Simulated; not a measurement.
Defect migration in SrMoO4 (C2/c): interstitial O, charge state -2. Calculation: PBE, PAW (plane waves to 420 eV).

Cell of 96 host sites held at the relaxed PBE lattice; the Γ point alone; Fermi-Dirac width 0.01 eV, spin-restricted; finite-size errors left in. Energies are static. The charge state is imposed; whether it is stable for some Fermi level was not computed. Sites that were not tried may lie lower.

Barriers: single points on a 2×2×2 k-point mesh shifted by half a step at the bands' geometries.

Relaxed starting cell (atoms counted from 1):

```yaml
crystal:
  lattice:
    - [15.45062, 0.00000, -0.07783]
    - [0.00000, 12.19354, 0.00000]
    - [-7.68429, 0.00000, 7.76573]
  atoms:
    - { symbol: Sr, position: [0.00084, 0.87653, 0.37821] }
    - { symbol: Sr, position: [0.00072, 0.87424, 0.87372] }
    - { symbol: Sr, position: [0.49819, 0.87285, 0.37380] }
    - { symbol: Sr, position: [0.49981, 0.86796, 0.87482] }
    - { symbol: Sr, position: [0.24423, 0.62354, 0.11480] }
    - { symbol: Sr, position: [0.22493, 0.61927, 0.61404] }
    - { symbol: Sr, position: [0.76594, 0.61726, 0.14702] }
    - { symbol: Sr, position: [0.75847, 0.62393, 0.61594] }
    - { symbol: Mo, position: [0.24925, 0.87370, 0.37575] }
    - { symbol: Mo, position: [0.24988, 0.87512, 0.87601] }
    - { symbol: Mo, position: [0.75017, 0.87805, 0.37423] }
    - { symbol: Mo, position: [0.74998, 0.87377, 0.87443] }
    - { symbol: Mo, position: [0.99689, 0.62835, 0.11811] }
    - { symbol: Mo, position: [0.99372, 0.62651, 0.60797] }
    - { symbol: Mo, position: [0.49487, 0.62516, 0.12035] }
    - { symbol: Mo, position: [0.49920, 0.62431, 0.62281] }
    - { symbol: O, position: [0.43024, 0.70712, 0.17526] }
    - { symbol: O, position: [0.43232, 0.70679, 0.67268] }
    - { symbol: O, position: [0.93119, 0.71273, 0.16796] }
    - { symbol: O, position: [0.94722, 0.70601, 0.69691] }
    - { symbol: O, position: [0.31570, 0.79394, 0.32264] }
    - { symbol: O, position: [0.31887, 0.79332, 0.82778] }
    - { symbol: O, position: [0.81558, 0.80054, 0.31855] }
    - { symbol: O, position: [0.81647, 0.79540, 0.81994] }
    - { symbol: O, position: [0.06924, 0.70774, 0.07396] }
    - { symbol: O, position: [0.07026, 0.73682, 0.60112] }
    - { symbol: O, position: [0.56891, 0.70324, 0.07780] }
    - { symbol: O, position: [0.56665, 0.70460, 0.57091] }
    - { symbol: O, position: [0.18223, 0.79445, 0.42846] }
    - { symbol: O, position: [0.19061, 0.80313, 0.94550] }
    - { symbol: O, position: [0.68413, 0.79600, 0.42636] }
    - { symbol: O, position: [0.68413, 0.79324, 0.92736] }
    - { symbol: O, position: [0.37904, 0.54455, 0.43536] }
    - { symbol: O, position: [0.37504, 0.54671, 0.93352] }
    - { symbol: O, position: [0.83888, 0.56847, 0.43829] }
    - { symbol: O, position: [0.87900, 0.54933, 0.93007] }
    - { symbol: O, position: [0.37107, 0.95649, 0.05966] }
    - { symbol: O, position: [0.36823, 0.95510, 0.56053] }
    - { symbol: O, position: [0.86717, 0.95611, 0.05899] }
    - { symbol: O, position: [0.86916, 0.95845, 0.56021] }
    - { symbol: O, position: [0.11309, 0.54653, 0.30345] }
    - { symbol: O, position: [0.11123, 0.54078, 0.79149] }
    - { symbol: O, position: [0.60469, 0.53905, 0.30144] }
    - { symbol: O, position: [0.61830, 0.54473, 0.80915] }
    - { symbol: O, position: [0.13088, 0.95532, 0.19135] }
    - { symbol: O, position: [0.13536, 0.96149, 0.69581] }
    - { symbol: O, position: [0.63082, 0.95864, 0.18913] }
    - { symbol: O, position: [0.62985, 0.95454, 0.68893] }
    - { symbol: Sr, position: [0.24413, 0.37788, 0.38315] }
    - { symbol: Sr, position: [0.24768, 0.37358, 0.86870] }
    - { symbol: Sr, position: [0.75084, 0.37923, 0.37570] }
    - { symbol: Sr, position: [0.75327, 0.37763, 0.88003] }
    - { symbol: Sr, position: [0.00084, 0.12932, 0.13221] }
    - { symbol: Sr, position: [0.99992, 0.12909, 0.62357] }
    - { symbol: Sr, position: [0.49927, 0.12621, 0.12403] }
    - { symbol: Sr, position: [0.49954, 0.12528, 0.62599] }
    - { symbol: Mo, position: [0.00685, 0.39745, 0.38550] }
    - { symbol: Mo, position: [0.00106, 0.37023, 0.87848] }
    - { symbol: Mo, position: [0.49747, 0.37568, 0.37303] }
    - { symbol: Mo, position: [0.50372, 0.37484, 0.87798] }
    - { symbol: Mo, position: [0.24983, 0.12658, 0.12746] }
    - { symbol: Mo, position: [0.25163, 0.12109, 0.62964] }
    - { symbol: Mo, position: [0.74800, 0.12272, 0.12210] }
    - { symbol: Mo, position: [0.74966, 0.12444, 0.62473] }
    - { symbol: O, position: [0.18501, 0.20678, 0.18316] }
    - { symbol: O, position: [0.18799, 0.19475, 0.69040] }
    - { symbol: O, position: [0.68622, 0.20675, 0.17914] }
    - { symbol: O, position: [0.68261, 0.20457, 0.67636] }
    - { symbol: O, position: [0.05100, 0.30694, 0.30293] }
    - { symbol: O, position: [0.06998, 0.28952, 0.82975] }
    - { symbol: O, position: [0.56511, 0.29421, 0.32239] }
    - { symbol: O, position: [0.56946, 0.29182, 0.82556] }
    - { symbol: O, position: [0.31832, 0.20524, 0.07676] }
    - { symbol: O, position: [0.31386, 0.20589, 0.57388] }
    - { symbol: O, position: [0.81137, 0.19914, 0.06332] }
    - { symbol: O, position: [0.81617, 0.20465, 0.57166] }
    - { symbol: O, position: [0.43310, 0.29464, 0.42866] }
    - { symbol: O, position: [0.43367, 0.29507, 0.92643] }
    - { symbol: O, position: [0.94626, 0.31655, 0.44821] }
    - { symbol: O, position: [0.93436, 0.28968, 0.93052] }
    - { symbol: O, position: [0.13077, 0.04369, 0.44024] }
    - { symbol: O, position: [0.12984, 0.04779, 0.94090] }
    - { symbol: O, position: [0.63058, 0.04352, 0.43911] }
    - { symbol: O, position: [0.62772, 0.04129, 0.93871] }
    - { symbol: O, position: [0.11690, 0.45500, 0.05981] }
    - { symbol: O, position: [0.16916, 0.42101, 0.58766] }
    - { symbol: O, position: [0.62152, 0.45428, 0.06527] }
    - { symbol: O, position: [0.61683, 0.45595, 0.55780] }
    - { symbol: O, position: [0.36814, 0.04404, 0.31103] }
    - { symbol: O, position: [0.37430, 0.04140, 0.81290] }
    - { symbol: O, position: [0.87074, 0.04673, 0.31238] }
    - { symbol: O, position: [0.86844, 0.04465, 0.81076] }
    - { symbol: O, position: [0.37608, 0.45380, 0.18522] }
    - { symbol: O, position: [0.39235, 0.45923, 0.69669] }
    - { symbol: O, position: [0.86832, 0.45082, 0.16847] }
    - { symbol: O, position: [0.87835, 0.44551, 0.69130] }
    - { symbol: O, position: [0.00669, 0.55572, 0.44896] }
```
Cell charge -2.

End state 1 differs by these moves (Å; atoms that move under 0.08 Å are left out):

| atom | element | Δx | Δy | Δz |
|---|---|---|---|---|
| 5 | Sr | -0.05 | -0.02 | -0.09 |
| 6 | Sr | 0.21 | 0.03 | 0.05 |
| 7 | Sr | -0.11 | 0.00 | 0.11 |
| 14 | Mo | -0.19 | -0.20 | 0.01 |
| 19 | O | -0.09 | -0.10 | 0.07 |
| 20 | O | 0.02 | -0.11 | 0.25 |
| 23 | O | -0.04 | 0.09 | -0.08 |
| 25 | O | -0.09 | 0.03 | 0.07 |
| 26 | O | -0.03 | -0.48 | -0.35 |
| 34 | O | -0.05 | 0.01 | -0.06 |
| 35 | O | -0.47 | 0.43 | 0.03 |
| 42 | O | -0.08 | -0.12 | 0.08 |
| 43 | O | -0.10 | -0.09 | -0.09 |
| 46 | O | -0.03 | -0.08 | -0.05 |
| 47 | O | -0.06 | 0.05 | -0.02 |
| 51 | Sr | 0.15 | 0.09 | 0.05 |
| 57 | Mo | -0.05 | -0.24 | -0.05 |
| 69 | O | 0.07 | -0.15 | 0.08 |
| 79 | O | 0.10 | -0.48 | -0.24 |
| 86 | O | -0.19 | 0.17 | -0.14 |
| 95 | O | 0.19 | 0.01 | 0.06 |
| 97 | O | -1.09 | -0.82 | 0.06 |

**Question.** Estimate the forward and backward barriers to end state 1 that PBE, PAW returns for this input.

**Answer.** forward 0.20 eV, backward 0.051 eV; at the saddle point atom 97 has neighbours Mo at 2.00, Mo at 2.04; O at 2.37, O at 2.48, O at 2.54; Sr at 2.60 Å. The saddle point's order was not checked.

End state 2 differs by these moves (Å; atoms that move under 0.08 Å are left out):

```json
[
 {"atom": "1", "element": "Sr", "Δx": "-0.05", "Δy": "-0.16", "Δz": "0.13"},
 {"atom": "3", "element": "Sr", "Δx": "-0.03", "Δy": "0.01", "Δz": "-0.08"},
 {"atom": "6", "element": "Sr", "Δx": "0.04", "Δy": "0.13", "Δz": "0.04"},
 {"atom": "7", "element": "Sr", "Δx": "0.02", "Δy": "0.07", "Δz": "0.06"},
 {"atom": "14", "element": "Mo", "Δx": "0.07", "Δy": "0.17", "Δz": "-0.02"},
 {"atom": "19", "element": "O", "Δx": "0.11", "Δy": "0.04", "Δz": "-0.16"},
 {"atom": "20", "element": "O", "Δx": "-0.04", "Δy": "0.13", "Δz": "-0.19"},
 {"atom": "21", "element": "O", "Δx": "-0.04", "Δy": "-0.04", "Δz": "0.07"},
 {"atom": "22", "element": "O", "Δx": "0.07", "Δy": "0.03", "Δz": "0.09"},
 {"atom": "25", "element": "O", "Δx": "0.07", "Δy": "-0.08", "Δz": "-0.10"},
 {"atom": "26", "element": "O", "Δx": "-0.04", "Δy": "0.35", "Δz": "0.55"},
 {"atom": "30", "element": "O", "Δx": "-0.04", "Δy": "0.14", "Δz": "0.26"},
 {"atom": "35", "element": "O", "Δx": "0.23", "Δy": "-0.19", "Δz": "0.09"},
 {"atom": "36", "element": "O", "Δx": "-0.02", "Δy": "-0.09", "Δz": "0.01"},
 {"atom": "42", "element": "O", "Δx": "0.10", "Δy": "0.15", "Δz": "-0.03"},
 {"atom": "46", "element": "O", "Δx": "0.07", "Δy": "0.16", "Δz": "0.10"},
 {"atom": "49", "element": "Sr", "Δx": "0.13", "Δy": "0.01", "Δz": "-0.05"},
 {"atom": "53", "element": "Sr", "Δx": "0.03", "Δy": "-0.13", "Δz": "-0.05"},
 {"atom": "57", "element": "Mo", "Δx": "0.00", "Δy": "-0.38", "Δz": "-0.10"},
 {"atom": "66", "element": "O", "Δx": "0.05", "Δy": "0.14", "Δz": "-0.12"},
 {"atom": "69", "element": "O", "Δx": "0.11", "Δy": "-0.25", "Δz": "0.09"},
 {"atom": "70", "element": "O", "Δx": "0.00", "Δy": "0.06", "Δz": "-0.06"},
 {"atom": "75", "element": "O", "Δx": "-0.01", "Δy": "0.06", "Δz": "0.07"},
 {"atom": "79", "element": "O", "Δx": "-0.05", "Δy": "-0.31", "Δz": "-0.15"},
 {"atom": "86", "element": "O", "Δx": "-0.45", "Δy": "0.24", "Δz": "-0.22"},
 {"atom": "90", "element": "O", "Δx": "0.03", "Δy": "0.10", "Δz": "0.00"},
 {"atom": "94", "element": "O", "Δx": "-0.13", "Δy": "-0.03", "Δz": "-0.06"},
 {"atom": "95", "element": "O", "Δx": "0.04", "Δy": "-0.03", "Δz": "0.17"},
 {"atom": "97", "element": "O", "Δx": "-0.04", "Δy": "1.09", "Δz": "-0.13"}
]
```

**Question.** What forward and backward barriers to end state 2 does PBE, PAW give?

**Answer.** forward 0.24 eV, backward 0.096 eV; at the saddle point atom 97 has neighbours Mo at 1.87 Å. The saddle point's order was not checked.
